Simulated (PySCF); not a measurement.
PySCF 2.14.0, HF/def2-svp: two GaH2AsH2 units close together ([GaH2][AsH2].[GaH2][AsH2]), 12 atoms. The geometry is a generated start, not a relaxed dimer: each As is bonded to one Ga only and doesn't bridge.

```
Property                                       Value
-------------------------------  -------------------
task                             energy and gradient
basis                                       def2-svp
mol.max_memory                               7000 MB
mf.init_guess                        minao (default)
mf.DIIS                              CDIIS (default)
mf.diis_space                            8 (default)
mf.conv_tol                          1e-09 (default)
basis functions (reference run)                  168
```

```xyz
12

Ga     1.2213    -0.4761    -0.0551
Ga    -1.4087     0.6028    -0.0506
As    -0.5500     2.8653    -0.2198
H      0.8452     2.3176    -0.4522
H     -0.3155     2.8309     1.2796
H      1.2217     0.0529     1.4710
H      2.3778     0.3829    -0.7945
As     0.2002    -2.4280    -1.0523
H     -0.8354    -2.4314     0.0423
H      1.1058    -3.2822    -0.1835
H     -1.8049    -0.1961     1.2854
H     -2.0573    -0.2386    -1.2704
```
Charge 0, spin multiplicity 1.

The reference run uses exact four-centre integrals. Each setting ran once; only counts and results are compared.

Settings tried, all else as in the reference:
- density fitting
- density fitting, auxbasis = autoaux
- density fitting of J alone, exact K
- density fitting, auxbasis = def2-universal-jfit

Problem. Sort the settings: which keep to the reference within 1.0 meV/atom in energy, 10 meV/Å in forces (largest component), and which don't?

Solution. Within it: density fitting of J alone, exact K; density fitting, auxbasis = autoaux; density fitting. Outside: density fitting, auxbasis = def2-universal-jfit.

```csv
setting,energy against the reference,difference in forces (largest component)
"density fitting of J alone, exact K",−0.51 meV/atom,3.4 meV/Å
"density fitting, auxbasis = autoaux",+0.53 meV/atom,0.83 meV/Å
density fitting,+0.53 meV/atom,1.8 meV/Å
"density fitting, auxbasis = def2-universal-jfit",+180000 meV/atom,4700 meV/Å
```

Total energies are compared; such shifts often cancel in part in energy differences. def2-universal-jfit is made for Coulomb alone and misses functions that exchange needs. Also tried and not ranked: density fitting, auxbasis = def2-universal-jkfit (same energy as a listed run); COSX exchange (sgx_fit, pjs) with fitted J, mf.with_df.grids_level_i = 1, mf.with_df.grids_level_f = 1 (gradient came out as NaN); COSX exchange (sgx_fit, pjs) with fitted J, mf.with_df.grids_level_i = 1, mf.with_df.grids_level_f = 2 (default) (gradient came out as NaN); COSX exchange (sgx_fit, pjs) with fitted J, mf.with_df.grids_level_i = 1, mf.with_df.grids_level_f = 3 (gradient came out as NaN); COSX exchange (sgx_fit, pjs) with fitted J, mf.with_df.grids_level_i = 1, mf.with_df.grids_level_f = 4 (gradient came out as NaN). The tolerance is a choice made for this comparison.
